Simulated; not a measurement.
## A computed series for InP: response to strain

Take InP in the zinc blende structure (space group F-43m, No. 216; a = 5.907 Å) as the base. Axes: x, y, z lie along the cube axes.

Strains are applied to the cell and any free atomic positions relax; under biaxial strain the out-of-plane vector relaxes too.

Level of theory: r2SCAN (plane waves to 500 eV, PAW, without spin-orbit coupling).

Candidates:
(a) biaxial strain −2.50 %, plane normal [111], relaxed out of plane
(b) biaxial strain −0.42 %, plane normal [111], relaxed out of plane
(c) biaxial strain −0.83 %, plane normal [111], relaxed out of plane
(d) biaxial strain −2.08 %, plane normal [111], relaxed out of plane
(e) biaxial strain −1.25 %, plane normal [111], relaxed out of plane

Notes on the quantities. energy relative to the base: free energy F.

Q: Order them by energy relative to the base, lowest first.

A: (b) biaxial strain −0.42 %, plane normal [111], relaxed out of plane (+0.4 meV/atom), (c) biaxial strain −0.83 %, plane normal [111], relaxed out of plane (+1.6 meV/atom), (e) biaxial strain −1.25 %, plane normal [111], relaxed out of plane (+3.7 meV/atom), (d) biaxial strain −2.08 %, plane normal [111], relaxed out of plane (+10 meV/atom), (a) biaxial strain −2.50 %, plane normal [111], relaxed out of plane (+15 meV/atom)

Whether these cells are dynamically stable was not tested.

The program is a first-principles code.
